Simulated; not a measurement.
## Pressure series in PbSe

Take PbSe in the rock salt structure (space group Fm-3m, No. 225; a = 6.102 Å) as the base.

Cell and atoms are relaxed at each pressure.

All numbers come from PBEsol (plane waves to 420 eV, PAW, no spin-orbit coupling).

```json
[
 {"change": "base", "band gap": "0.17 eV", "density": "8.37 g/cm³"},
 {"change": "pressure −2 GPa", "band gap": "0.30 eV", "density": "8.03 g/cm³"},
 {"change": "pressure −1 GPa", "band gap": "0.23 eV", "density": "8.20 g/cm³"},
 {"change": "pressure 0.9 GPa", "band gap": "0.11 eV", "density": "…"},
 {"change": "pressure 2.1 GPa", "band gap": "…", "density": "8.68 g/cm³"}
]
```

Task: Complete the table.

Result: 
- pressure 0.9 GPa, density: 8.50 g/cm³
- pressure 2.1 GPa, band gap: under 0.05 eV

With Pb present, leaving out spin-orbit coupling can change the band edges. Load acts through the strain it causes; cell and atoms are relaxed under it. No phonon test of stability was made. All final runs are without spin polarisation. Gaps under 0.05 eV, about the width of the smearing, are given only as that bound, which doesn't mean that the gap has closed. The small gap of PbSe can change with the level of theory.

The program is a quantum-chemistry and plane-wave code.
